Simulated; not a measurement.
A structure of rock-salt HfN (1 1 1) on wurtzite AlN (0 0 1) (film strained to the substrate, started from cuts of the bulks and a machine-learned relaxation; slabs Al6N6 and Hf4N4, which can lie off the formulas) off equilibrium:

```yaml
crystal:
  lattice:
    - [3.13025, 0.00000, 0.07187]
    - [1.56513, 2.71088, -0.01509]
    - [-0.17419, -1.85405, 26.38385]
  atoms:
    - { symbol: Al, position: [0.34252, 0.33982, 0.06264] }
    - { symbol: Al, position: [0.64276, 0.75060, 0.15829] }
    - { symbol: N, position: [0.32214, 0.39621, 0.13381] }
    - { symbol: N, position: [0.69403, 0.64984, 0.03749] }
    - { symbol: Al, position: [0.26037, 0.49819, 0.25347] }
    - { symbol: Al, position: [0.54403, 0.91071, 0.34832] }
    - { symbol: N, position: [0.22365, 0.55749, 0.32511] }
    - { symbol: N, position: [0.60700, 0.81099, 0.22961] }
    - { symbol: Al, position: [0.16311, 0.65329, 0.44310] }
    - { symbol: Al, position: [0.43611, 0.06927, 0.53789] }
    - { symbol: N, position: [0.11610, 0.71646, 0.51558] }
    - { symbol: N, position: [0.50928, 0.96729, 0.42039] }
    - { symbol: Hf, position: [0.01474, 0.84527, 0.65283] }
    - { symbol: Hf, position: [0.28108, 0.27413, 0.75806] }
    - { symbol: Hf, position: [0.56250, 0.69530, 0.85927] }
    - { symbol: Hf, position: [0.85082, 0.11327, 0.95953] }
    - { symbol: N, position: [0.37625, 0.13986, 0.61042] }
    - { symbol: N, position: [0.64981, 0.55841, 0.70513] }
    - { symbol: N, position: [0.91862, 0.98639, 0.80908] }
    - { symbol: N, position: [0.20649, 0.40549, 0.91132] }
```

Calculation: PBE (plane waves to 420 eV, PAW). Scalar-relativistic, without spin–orbit coupling; the runs are not spin-polarised. Its k-point mesh 11×11×1, Fermi–Dirac width 0.05 eV.

Q: What forces act on the atoms (eV/Å, in the order given), and what is the pressure?

A: 
```
atom      Fx      Fy      Fz
----  ------  ------  ------
Al1   -0.052   0.034  -0.446
Al2   -0.024  -0.011  -0.661
N3    -0.015  -0.003   0.680
N4    -0.029   0.041  -0.084
Al5    0.004  -0.013  -0.287
Al6    0.007  -0.016   0.106
N7    -0.009   0.000   0.034
N8    -0.018   0.006   0.386
Al9   -0.050   0.031   0.410
Al10  -0.043   0.037   0.784
N11    0.004   0.001  -0.485
N12   -0.019   0.011  -0.290
Hf13   0.074  -0.043  -0.206
Hf14   0.072  -0.022  -0.569
Hf15  -0.058   0.013   0.737
Hf16   0.096   0.011   0.525
N17   -0.041   0.036   0.011
N18   -0.034   0.038   0.207
N19    0.188  -0.105  -0.179
N20   -0.054  -0.045  -0.674
```

Pressure: 2.95 GPa.
